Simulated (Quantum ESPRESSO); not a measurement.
Worked example: zone-centre phonon calculation of FeCo (Pm-3m, 2 atoms in the cell) in Quantum ESPRESSO.

Computed with PBE, PSlibrary PAW (PBE) pseudopotentials (plane waves; Quantum ESPRESSO).

```
CELL_PARAMETERS angstrom
      2.85323     0.00000     0.00000
      0.00000     2.85323     0.00000
      0.00000     0.00000     2.85323
ATOMIC_POSITIONS crystal
  Fe 0.00000 0.00000 0.00000
  Co 0.50000 0.50000 0.50000
```
Moments meant for the start (each program seeds them in its own way; μB, in the order of the atoms Fe Co): 4.0 3.0.

Reference input (self-consistent single point, DFT, PBE, plane waves, PSlibrary PAW (PBE) pseudopotentials): ecutwfc = 55 Ry; ecutrho = 330 Ry; occupations = smearing; smearing = gaussian; degauss = 0.0073499 Ry; nspin = 2; potentials = {Fe: Fe.pbe-n-kjpaw_psl.1.0.0.UPF, Co: Co.pbe-n-kjpaw_psl.1.0.0.UPF}; K_POINTS = automatic 7 7 7 0 0 0; conv_thr = 1e-09 Ry; mixing_beta = 0.4. This run's input differs from it in these lines:

```diff
@@ -36,3 +36,3 @@
 K_POINTS {automatic}
-7 7 7  0 0 0
+9 9 9  0 0 0
```

Step 2 (ph.x):

```fortran
phonons at the zone centre
&INPUTPH
  prefix = 'feco'
  outdir = './tmp'
  tr2_ph = 1.0d-14
  fildyn = 'dyn.G'
/
0.0 0.0 0.0
```

Step 3 (dynmat.x):

```fortran
&INPUT
  fildyn = 'dyn.G'
  asr = 'crystal'
/
```

The program printed (abridged):

Output of step 1:

```
     Self-consistent Calculation

     iteration #  1     ecut=    55.00 Ry     beta= 0.40

     total energy              =    -303.07376884 Ry
     estimated scf accuracy    <       1.32673893 Ry

     total magnetization       =     4.67 Bohr mag/cell
     absolute magnetization    =     4.68 Bohr mag/cell

     iteration #  2     ecut=    55.00 Ry     beta= 0.40

     total energy              =    -302.85097604 Ry
     estimated scf accuracy    <      22.99900510 Ry

     total magnetization       =     1.90 Bohr mag/cell
     absolute magnetization    =     1.90 Bohr mag/cell

     iteration #  3     ecut=    55.00 Ry     beta= 0.40

   [... lines left out ...]
     absolute magnetization    =     4.63 Bohr mag/cell

   [... 11 blocks of this kind left out ...]

     iteration # 15     ecut=    55.00 Ry     beta= 0.40

     total energy              =    -303.83164539 Ry
     estimated scf accuracy    <          3.6E-09 Ry

     total magnetization       =     4.53 Bohr mag/cell
     absolute magnetization    =     4.81 Bohr mag/cell

     iteration # 16     ecut=    55.00 Ry     beta= 0.40

     Magnetic moment per site  (integrated on atomic sphere of radius R)
     atom   1 (R=0.357)  charge=  6.3926  magn=  2.8032
     atom   2 (R=0.357)  charge=  7.5540  magn=  1.8356
     End of self-consistent calculation

     the Fermi energy is    13.3647 ev

!    total energy              =    -303.83164539 Ry
     estimated scf accuracy    <          9.3E-11 Ry
     smearing contrib. (-TS)   =      -0.00057246 Ry
     internal energy E=F+TS    =    -303.83107293 Ry

     total magnetization       =     4.53 Bohr mag/cell
     absolute magnetization    =     4.81 Bohr mag/cell

     convergence has been achieved in  16 iterations

     Forces acting on atoms (cartesian axes, Ry/au):

     atom    1 type  1   force =     0.00000000    0.00000000    0.00000000
     atom    2 type  2   force =     0.00000000    0.00000000    0.00000000

     Total force =     0.000000     Total SCF correction =     0.000000

          total   stress  (Ry/bohr**3)                   (kbar)     P=      -19.66
  -0.00013363   0.00000000   0.00000000          -19.66        0.00        0.00
   0.00000000  -0.00013363   0.00000000            0.00      -19.66        0.00
   0.00000000   0.00000000  -0.00013363            0.00        0.00      -19.66

   JOB DONE.
```

Output of step 2:

```
     Reading xml data from directory:

     ./tmp/feco.save/
     file Fe.pbe-n-kjpaw_psl.1.0.0.UPF: wavefunction(s)  4S 4P 3D renormalized
     file Co.pbe-n-kjpaw_psl.1.0.0.UPF: wavefunction(s)  4S 3D renormalized

     G-vector sticks info
     --------------------
     sticks:   dense  smooth     PW     G-vecs:    dense   smooth      PW
     Sum         761     509    161                15895     8709    1503

     Reading collected, re-writing distributed wavefunctions in ./tmp/

     Number and degeneracy of irreps per q-point
       N         xq(1)         xq(2)         xq(3)   N irreps
       1   0.000000000   0.000000000   0.000000000       2
        3   3

     Calculation of q =    0.0000000   0.0000000   0.0000000

     phonons at the zone centre

   [... lines left out ...]

     ./Co.pbe-n-kjpaw_psl.1.0.0.UPF
     Pseudo is Projector augmented-wave + core cor, Zval =  9.0
     Shape of augmentation charge: PSQ
     Using radial grid of 1193 points,  6 beta functions with:
     Q(r) pseudized with 0 coefficients

     Mode symmetry, O_h (m-3m)  point group:

     Atomic displacements:
     There are    2 irreducible representations

     Representation     1      3 modes -  To be done

     Representation     2      3 modes -  To be done

     Alpha used in Ewald sum =   2.8000
     Representation #   1 modes #   1   2   3

     Self-consistent Calculation

      iter #   1   av.it.:   8.3
      thresh= 1.000E-02 alpha_mix =  0.700 |ddv_scf|^2 =  1.169E-06

      iter #   2   av.it.:  14.3
      thresh= 1.081E-04 alpha_mix =  0.700 |ddv_scf|^2 =  3.210E-08

   [... 3 blocks of this kind left out ...]

      iter #   6   av.it.:  15.3
      thresh= 3.422E-08 alpha_mix =  0.700 |ddv_scf|^2 =  6.046E-15
     End of self-consistent calculation

     Convergence has been achieved

     Representation #   2 modes #   4   5   6

     Self-consistent Calculation

      iter #   1   av.it.:   8.0
      thresh= 1.000E-02 alpha_mix =  0.700 |ddv_scf|^2 =  6.760E-07

      iter #   2   av.it.:  14.3
      thresh= 8.222E-05 alpha_mix =  0.700 |ddv_scf|^2 =  1.849E-08

   [... 3 blocks of this kind left out ...]

      iter #   6   av.it.:  15.3
      thresh= 3.040E-08 alpha_mix =  0.700 |ddv_scf|^2 =  3.232E-15

     End of self-consistent calculation

     Convergence has been achieved

     Number of q in the star =    1
     List of q in the star:
          1   0.000000000   0.000000000   0.000000000

     Diagonalizing the dynamical matrix

     q = (    0.000000000   0.000000000   0.000000000 )

 **************************************************************************
   [... lines left out ...]
     freq (    3) =      -0.186839 [THz] =      -6.232292 [cm-1]
     freq (    4) =       7.143701 [THz] =     238.288218 [cm-1]
     freq (    5) =       7.143701 [THz] =     238.288218 [cm-1]
     freq (    6) =       7.143701 [THz] =     238.288218 [cm-1]
 **************************************************************************

     Mode symmetry, O_h (m-3m)  point group:

     freq (   1-   3) =         -6.2  [cm-1]   --> T_1u G_15  G_4- I
     freq (   4-   6) =        238.3  [cm-1]   --> T_1u G_15  G_4- I
   JOB DONE.
```

Output of step 3:

```
     diagonalizing the dynamical matrix ...

 q =      0.00000000     0.00000000     0.00000000
 **************************************************************************
     freq (    1) =      -0.000000 [THz] =      -0.000003 [cm-1]
 ( -0.220969   0.000000     0.543912   0.000000    -0.394122   0.000000   )
 ( -0.220969   0.000000     0.543912   0.000000    -0.394122   0.000000   )
     freq (    2) =       0.000000 [THz] =       0.000003 [cm-1]
 ( -0.250454   0.000000     0.318261  -0.000000     0.579640  -0.000000   )
 ( -0.250454   0.000000     0.318261  -0.000000     0.579640  -0.000000   )
     freq (    3) =       0.000000 [THz] =       0.000004 [cm-1]
 ( -0.623254   0.000000    -0.320732   0.000000    -0.093196   0.000000   )
 ( -0.623254   0.000000    -0.320732   0.000000    -0.093196   0.000000   )
     freq (    4) =       7.143926 [THz] =     238.295720 [cm-1]
 ( -0.000000   0.000000    -0.000000   0.000000    -0.725869   0.000000   )
 ( -0.000000   0.000000     0.000000   0.000000     0.687833   0.000000   )
     freq (    5) =       7.143926 [THz] =     238.295720 [cm-1]
 (  0.000000   0.000000     0.725869   0.000000    -0.000000   0.000000   )
 ( -0.000000   0.000000
     Polarizability (A^3 units)
     multiply by 1.000000 for Clausius-Mossotti correction
         0.000000    0.000000    0.000000
         0.000000    0.000000    0.000000
         0.000000    0.000000    0.000000

     IR activities are in (D/A)^2/amu units

# mode   [cm-1]    [THz]      IR
    1     -0.00   -0.0000    0.0000
    2      0.00    0.0000    0.0000
    3      0.00    0.0000    0.0000
    4    238.30    7.1439    0.0000
    5    238.30    7.1439    0.0000
    6    238.30    7.1439    0.0000

   JOB DONE.
```

The run converged in 16 iterations. 

Summary of the result:
- Free energy E − TS = -4133.8401 eV
- Fermi level (on the code's own zero) = 13.36 eV
- Pressure = -1.97 GPa
- Size of the cell's spin moment = 4.53 μB
- Site moments (μB, in the program's spheres or projections) = Fe 2.80, Co 1.84
- Zone-centre frequencies (cm⁻¹; negative means imaginary) = 0, 0, 0, 238, 238, 238

The starting cell comes from a database of computed structures (which also holds hypothetical and non-ambient phases and stackings), without a prior relaxation at this level. Its lattice was rescaled by up to half a per cent. The magnetic order is the one reached from the typed start; others were not searched systematically.

These are the values that this program gave, and no reference: phonons of magnets with augmentation charges are unreliable in this version.
